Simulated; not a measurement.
KZnF3: biaxial strain +1.50 %, plane normal [111], relaxed out of plane

Consider KZnF₃ in the cubic perovskite structure (space group Pm-3m, No. 221; a = 4.0523 Å). Axes: x, y, z lie along the cube axes.

It is then changed as follows: biaxial strain +1.50 %, plane normal [111], relaxed out of plane (Cartesian); in-plane vectors clamped, the third vector and the atoms free.

Method: PBEsol (plane waves to 420 eV, PAW, scalar-relativistic without spin-orbit coupling). k-mesh 8×8×8 (Γ-centred); smearing 0.05 eV (Fermi–Dirac).

```tsv
quantity	base	changed	shift
volume per atom	13.31 Å³	13.53 Å³	+0.22 Å³
space group	Pm-3m (No. 221)	R-3m (No. 166)	–
shortest interatomic distance	2.026 Å	2.038 Å	+0.0114 Å
energy relative to the base (free energy F)	0 meV/atom	+2.4 meV/atom	+2.4 meV/atom
pressure (mean of the normal stresses, compression positive)	0.01 GPa	-1.25 GPa	-1.250 GPa
band gap	3.71 eV	3.66 eV	-0.044 eV
gap character	–	indirect, T → Γ	–
electron mass	0.44 mₑ (at Γ)	0.44 mₑ (at Γ)	–
out-of-plane strain	–	-1.34 %	–
ratio −ε⊥/ε∥	–	0.89	–
mean in-plane stress (compression positive)	–	-1.9 GPa	–
```

Cost of the whole job for the changed cell (relaxation, final SCF and bands): roughly 40 core-seconds.

Effective masses come from finite differences of ±0.01 Å⁻¹. No phonon test of stability was made. Many cubic perovskites are stable only at high temperature; tilts and polar distortions were not tested. k-point labels follow each cell's own Brillouin zone.

The program is a code for electronic structure.
